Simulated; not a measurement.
# A computed series for Be: thickness series

Base system: Be in the bcc (W type) structure (space group Im-3m, No. 229; a = 2.493 Å; a cell from a computed database, its experimental status unchecked). Axes: x, y, z lie along the cube axes.

Free-standing slabs (1 atom(s) a layer) normal to [110] with 15 Å of vacuum; in-plane cell held at bulk.

All numbers come from plane-wave PAW DFT at the PBEsol level (unnamed code 420 eV), spin-orbit coupling left out.

Notes on the quantities. excess energy per area of both faces: slab less bulk energy over the cell's area: twice a surface energy only once it levels off with thickness, which it has not done by 7 layers here, so no row is a converged surface energy; uncertain by up to 0.3 J/m².

```tsv
change	shortest interatomic distance	excess energy per area of both faces	thickness between the outermost nuclei
base	2.159 Å	–	–
1 layer	2.159 Å	–	–
2 layers	2.140 Å	3.1 J/m²	1.74 Å
3 layers	2.159 Å	2.8 J/m²	3.53 Å
4 layers	2.159 Å	2.6 J/m²	5.35 Å
5 layers	2.159 Å	2.5 J/m²	7.13 Å
6 layers	2.159 Å	2.4 J/m²	8.91 Å
7 layers	2.159 Å	2.3 J/m²	10.69 Å
```

Slab and bulk use different k-meshes, which limits the precision of the excess energy. No phonon test of stability was made. This is not the structure that Be has at room temperature and ambient pressure.
